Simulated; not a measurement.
The starting structures come from a database of crystals and need not be the phases stable at ambient conditions.

## Evanescent states of RbP(HO2)2 (I-42d, not sure to be the ambient phase, 16 atoms a cell, 13.1 Å³ an atom) along the normal of (100)

Symmetry holds each hydrogen midway between two oxygens here, an idealised average: in the real paraelectric phase the protons are disordered over off-centre sites.

Method: PBEsol (plane waves, PAW).

The gap is the functional's own, uncorrected, and κ follows it; spin-orbit coupling is left out. Mid-gap values are interpolated between the computed energies.

Energies count from the valence-band top; κ is the least over a 4×4 mesh across the current.

```csv
E (eV),κ (1/Å),where
0.12,0.328,off Γ
0.38,0.442,off Γ
0.62,0.462,Γ
0.88,0.472,Γ
1.12,0.479,Γ
1.38,0.483,Γ
1.62,0.485,Γ
1.88,0.484,Γ
2.12,0.482,Γ
2.38,0.477,Γ
2.62,0.469,Γ
2.88,0.460,Γ
3.12,0.448,Γ
3.38,0.434,Γ
3.62,0.417,Γ
3.88,0.397,Γ
4.12,0.373,Γ
4.38,0.344,Γ
4.62,0.310,Γ
4.88,0.268,Γ
5.12,0.213,Γ
5.38,0.129,Γ
```

Q: How thick must the barrier be to attenuate the transmission by 10^4 when the electrodes' Fermi level lies at 2.12 eV, and what attenuation does that film give at 0.62 eV?

A: d = 4 ln 10 / (2 × 0.482) = 9.6 Å. At 0.62 eV it gives 4 × 0.462/0.482 = 3.8 decades.
